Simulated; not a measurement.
**A short convergence ladder for Bi₂Se₃ (R3m, 5 atoms in the cell)**

```
CELL_PARAMETERS angstrom
      9.66929    -2.08035     0.00000
      9.66929     2.08035     0.00000
      9.22170     0.00000     3.57537
ATOMIC_POSITIONS crystal
  Bi 0.40274 0.40274 0.40274
  Bi 0.59900 0.59900 0.59900
  Se 0.00000 0.00000 0.00000
  Se 0.21200 0.21200 0.21200
  Se 0.78800 0.78800 0.78800
```

Base method: PBE (plane waves, PAW).

Base settings: basis.ecutwfc = 420 eV; kpoints.mp_grid.grid = 6 6 6; hamiltonian.xc = pbe; hamiltonian.pseudopotentials = {kind: paw} (the program's default PAW files); scf.occupations.method = fermi_dirac; scf.occupations.width = 0.02 eV.

**The width of Fermi-Dirac smearing**

The mesh stays at the base's, so the ladder's end is converged at best in this setting alone.

Run without spin–orbit coupling, the crystal has a gap of about 0.3 eV on this mesh, so widths far below the gap leave its bands almost wholly filled or empty.

Only the two energies are tabulated.

```tsv
scf.occupations.width	free energy less the last step's (meV/atom)	energy extrapolated to zero width less the last step's (meV/atom)
1 eV	-639.34	189.68
0.5 eV	-84.95	53.15
0.2 eV	-2.76	2.65
0.1 eV	0.00	0.00
```

Widest scf.occupations.width that holds the energy extrapolated to zero width within 2 meV/atom: not settled: the last two steps still differ by 2.7 meV/atom, over half the tolerance, so the ladder does not show it.

Widest scf.occupations.width that holds the free energy within 5 meV/atom: not settled: the last two steps still differ by 2.8 meV/atom, over half the tolerance, so the ladder does not show it.

On the base run: the starting cell has typed, rounded lattice constants, without a prior relaxation at this level. Its lattice was rescaled by up to half a per cent. One atom was moved a little off its site on purpose. The program's pressure includes its estimate of the finite-basis (Pulay) stress.

Keys are those of the program.
